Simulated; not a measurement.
Structure of amorphous Si24O51Al2 (periodic cell):

```yaml
crystal:
  lattice:
    - [10.82332, 0.05945, 0.24392]
    - [0.05945, 10.46176, 0.10613]
    - [0.24392, 0.10613, 10.11045]
  atoms:
    - { symbol: Si, position: [0.87975, 0.09856, 0.93705] }
    - { symbol: Si, position: [0.32545, 0.26044, 0.43566] }
    - { symbol: Si, position: [0.92147, 0.27375, 0.13385] }
    - { symbol: Si, position: [0.40425, 0.33663, 0.05960] }
    - { symbol: Si, position: [0.51850, 0.78969, 0.84729] }
    - { symbol: Si, position: [0.74103, 0.75676, 0.99565] }
    - { symbol: Si, position: [0.43570, 0.48622, 0.32563] }
    - { symbol: Si, position: [0.19087, 0.64890, 0.34376] }
    - { symbol: Si, position: [0.81768, 0.84708, 0.27911] }
    - { symbol: Si, position: [0.58231, 0.58345, 0.66467] }
    - { symbol: Si, position: [0.05423, 0.97830, 0.35429] }
    - { symbol: Si, position: [0.12314, 0.81299, 0.58605] }
    - { symbol: Si, position: [0.74482, 0.14055, 0.70323] }
    - { symbol: Si, position: [0.71582, 0.09389, 0.18315] }
    - { symbol: Si, position: [0.24356, 0.89495, 0.15224] }
    - { symbol: Si, position: [0.53753, 0.32105, 0.80009] }
    - { symbol: Si, position: [0.32552, 0.65067, 0.73439] }
    - { symbol: Si, position: [0.68703, 0.60345, 0.38346] }
    - { symbol: Si, position: [0.08266, 0.39298, 0.33885] }
    - { symbol: Si, position: [0.78543, 0.50813, 0.12310] }
    - { symbol: Si, position: [0.42175, 0.09508, 0.21434] }
    - { symbol: Si, position: [0.88592, 0.89031, 0.76938] }
    - { symbol: Si, position: [0.16400, 0.17419, 0.69338] }
    - { symbol: Si, position: [0.26661, 0.39028, 0.82448] }
    - { symbol: O, position: [0.39912, 0.68783, 0.86726] }
    - { symbol: O, position: [0.38223, 0.94915, 0.18494] }
    - { symbol: O, position: [0.95549, 0.97809, 0.87430] }
    - { symbol: O, position: [0.43544, 0.60849, 0.62475] }
    - { symbol: O, position: [0.15628, 0.29445, 0.79806] }
    - { symbol: O, position: [0.81452, 0.79435, 0.12642] }
    - { symbol: O, position: [0.60523, 0.45570, 0.75458] }
    - { symbol: O, position: [0.23178, 0.53400, 0.76517] }
    - { symbol: O, position: [0.14042, 0.68836, 0.49425] }
    - { symbol: O, position: [0.21547, 0.04753, 0.76389] }
    - { symbol: O, position: [0.44123, 0.43018, 0.17677] }
    - { symbol: O, position: [0.99052, 0.36550, 0.46343] }
    - { symbol: O, position: [0.02940, 0.15251, 0.64174] }
    - { symbol: O, position: [0.22144, 0.33213, 0.34839] }
    - { symbol: O, position: [0.82194, 0.19396, 0.82772] }
    - { symbol: O, position: [0.52969, 0.31880, 0.96292] }
    - { symbol: O, position: [0.79471, 0.22311, 0.21320] }
    - { symbol: O, position: [0.55522, 0.58087, 0.32237] }
    - { symbol: O, position: [0.03397, 0.32869, 0.20638] }
    - { symbol: O, position: [0.23481, 0.88193, 0.99529] }
    - { symbol: O, position: [0.77399, 0.98002, 0.70845] }
    - { symbol: O, position: [0.26584, 0.21915, 0.57651] }
    - { symbol: O, position: [0.95761, 0.85875, 0.32710] }
    - { symbol: O, position: [0.71839, 0.60002, 0.02416] }
    - { symbol: O, position: [0.29126, 0.40414, 0.98170] }
    - { symbol: O, position: [0.74416, 0.98155, 0.29049] }
    - { symbol: O, position: [0.43862, 0.36702, 0.43377] }
    - { symbol: O, position: [0.35792, 0.19603, 0.11158] }
    - { symbol: O, position: [0.86486, 0.40211, 0.05133] }
    - { symbol: O, position: [0.61344, 0.71601, 0.73984] }
    - { symbol: O, position: [0.32315, 0.58121, 0.36328] }
    - { symbol: O, position: [0.60066, 0.80982, 0.97850] }
    - { symbol: O, position: [0.23909, 0.78654, 0.69954] }
    - { symbol: O, position: [0.73985, 0.74618, 0.37385] }
    - { symbol: O, position: [0.21410, 0.75979, 0.23226] }
    - { symbol: O, position: [0.56968, 0.11954, 0.19278] }
    - { symbol: O, position: [0.78764, 0.19924, 0.56233] }
    - { symbol: O, position: [0.37935, 0.13133, 0.36524] }
    - { symbol: O, position: [0.60208, 0.19171, 0.74034] }
    - { symbol: O, position: [0.44960, 0.91971, 0.80556] }
    - { symbol: O, position: [0.78176, 0.51688, 0.27965] }
    - { symbol: O, position: [0.13804, 0.93378, 0.48275] }
    - { symbol: O, position: [0.82776, 0.77239, 0.86209] }
    - { symbol: O, position: [0.39589, 0.33679, 0.75387] }
    - { symbol: O, position: [0.76325, 0.04739, 0.03521] }
    - { symbol: O, position: [0.14329, 0.99540, 0.22037] }
    - { symbol: O, position: [0.97445, 0.17415, 0.02606] }
    - { symbol: O, position: [0.09216, 0.54540, 0.29713] }
    - { symbol: O, position: [0.67860, 0.56206, 0.53748] }
    - { symbol: O, position: [0.98017, 0.10774, 0.37941] }
    - { symbol: O, position: [0.98998, 0.82428, 0.66839] }
    - { symbol: Al, position: [0.94381, 0.21032, 0.51182] }
    - { symbol: Al, position: [0.28794, 0.92307, 0.83563] }
```

Methods: PBE, scalar-relativistic without spin-orbit coupling; r2SCAN, scalar-relativistic without spin-orbit coupling; HSE06, scalar-relativistic without spin-orbit coupling. Neutral PBE cell, which sets geometry, pressure and energy: sampling: a 2×2×2 Γ-centred mesh; Fermi-Dirac width 0.02 eV; no spin polarisation. Exact exchange is cut at the faces of this 10 Å cell, which leaves hybrid gaps a finite-size error.

A CHGNet melt-quench gave the starting glass, which DFT then relaxed. O atoms were pushed apart during the dynamics, to hinder bonds among them. The hot cell started wider than the set density and was brought back towards it in steps. It is the lowest in DFT energy of 2 quenches. It is a model cell: composition and starting density were chosen by hand, and all elements were melted together. No dispersion term was used. Cooling ran many orders faster than in experiment, which tends to leave more defects and strain. Values belong to this one cell and scatter from quench to quench. The volume was held where the preparation left it and the shape relaxed. Cycles of charging lowered its energy after that relaxation.

### Question
Give the pressure, the energy against reference phases and the spacing of the highest filled and lowest empty levels.

### Answer

```json
{
  "Pressure on a 2×2×2 Γ-centred mesh": "1.36 GPa",
  "Largest force and stress component on that mesh (the relaxation ran on the zone centre alone)": "0.02 eV/Å and 1.9 GPa",
  "Energy relative to alpha cristobalite + corundum (lowest mix at this level among the phases computed, not always the ambient ones)": "0.127 eV/atom",
  "Gap between localised states on a 2×2×2 Γ-centred mesh (PBE)": "3.59 eV",
  "Gap between localised states at the zone centre (PBE)": "3.59 eV",
  "Gap between localised states at the zone centre (r2SCAN)": "4.23 eV",
  "Gap between localised states at the zone centre (HSE06)": "5.40 eV",
  "Distance between the nearest levels spread over more than a fifth of the atoms or a third of the atoms of their main element (six at least) (PBE, zone centre)": "5.77 eV"
}
```

### Question
At PBE and the zone centre, how localised are the states just below and above the Fermi level (participation number: the atoms over which a state spreads)?

### Answer
The highest filled state is spread over 3.0 atoms' worth, largest on O37, with weights by element (charge in smoothed Voronoi cells) O 0.95, Si 0.04, Al 0.01. The lowest empty state is spread over 5.5 atoms' worth, largest on Si20, with weights by element (charge in smoothed Voronoi cells) O 0.55, Si 0.45, Al 0.00.

At PBE the levels at both edges of the gap are localised (band-tail or defect states), and the nearest spread-out levels lie 5.8 eV apart at the zone centre.

Bonds are counted up to Si-Si 2.60 Å, Si-O 1.92 Å, Si-Al 2.55 Å, O-O 1.58 Å, O-Al 2.24 Å, Al-Al 2.66 Å. Two cations that share two anions don't count as bonded, nor two that share one unless they lie closer than Si-Si 2.38 Å, Si-Al 2.48 Å, Al-Al 2.59 Å.

Added carriers, by PBE, scalar-relativistic without spin-orbit coupling on the zone centre alone. Charged cells keep the cell fixed and stand in a uniform background, with no image correction, at a width of 0.01 eV; where the count is odd the moment is locked at 1 μB, unless the neutral cell bore moments. Each starts from the undistorted neutral geometry alone. PBE's self-interaction favours spread-out carriers, so it can miss traps that a hybrid finds.

### Question
What happens at PBE when the cell takes an extra electron and the atoms relax?

### Answer
Relaxation lowers the charged cell by 1.67 eV. The largest moves are Si20 0.59 Å, Si3 0.11 Å, Si6 0.10 Å, O35 0.08 Å. The level that holds the added charge spreads over 3.0 atoms' worth, most on Si20 (weight 0.55): a localised (trapped) carrier, which neighbours of that atom can share. No bond crosses its cut-off with a change of over 0.15 Å (metal-metal contacts aside). Made neutral again at that geometry, the cell lies +1.41 eV from the neutral start (a closed shell was imposed there, with levels 0.20 eV apart, so this is an upper bound).

### Question
What happens at PBE when the cell takes a hole and the atoms relax?

### Answer
Relaxation lowers the charged cell by 0.17 eV. The largest moves are O37 0.21 Å, O46 0.14 Å, O38 0.13 Å, O34 0.11 Å. The level that was emptied spreads over 7.2 atoms' worth, most on O37 (weight 0.27): a partly localised carrier. No bond crosses its cut-off with a change of over 0.15 Å (metal-metal contacts aside). Made neutral again at that geometry, the cell lies +0.34 eV from the neutral start.
